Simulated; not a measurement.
**A computed series for P: response to strain and stress**

Consider P (space group Cmce, No. 64; a = 3.323 Å, b = 10.187 Å, c = 4.159 Å; relaxed with 0.1 eV smearing). Axes: x, y, z lie along a, b, c of the conventional cell.

Atoms relax in every strained cell; under biaxial strain the out-of-plane vector relaxes, under stress the whole cell.

Method: Kohn–Sham DFT with the PBE-D3(BJ) functional, run with PAW and 420 eV plane waves, scalar-relativistic without spin-orbit coupling.

| change | pressure | volume per atom | space group |
|---|---|---|---|
| base | 0.0 GPa | 17.60 Å³ | Cmce (No. 64) |
| biaxial strain −3.48 %, plane normal [001] | ___ | ___ | Cmce (No. 64) |
| biaxial strain −2.64 %, plane normal [001] | 2.2 GPa | 17.14 Å³ | Cmce (No. 64) |
| biaxial strain −0.56 %, plane normal [001] | 0.4 GPa | 17.50 Å³ | Cmce (No. 64) |
| biaxial strain +0.48 %, plane normal [001] | -0.4 GPa | 17.67 Å³ | Cmce (No. 64) |
| isotropic strain −1.65 % | 2.4 GPa | 16.74 Å³ | Cmce (No. 64) |
| isotropic strain −0.32 % | 0.4 GPa | 17.43 Å³ | Cmce (No. 64) |
| uniaxial strain ε_yy = −2.24 % | 0.7 GPa | 17.20 Å³ | Cmce (No. 64) |
| uniaxial strain ε_zz = −1.95 % | 0.6 GPa | 17.25 Å³ | Cmce (No. 64) |
| tensor shear ε_xy = −0.63 % | 0.0 GPa | 17.60 Å³ | P2_1/c (No. 14) |

Task: Complete the table.

Result: 
- biaxial strain −3.48 %, plane normal [001], pressure: 3.0 GPa
- biaxial strain −3.48 %, plane normal [001], volume per atom: 16.98 Å³

Relaxations can't break the symmetry they start with, and stability was not tested.
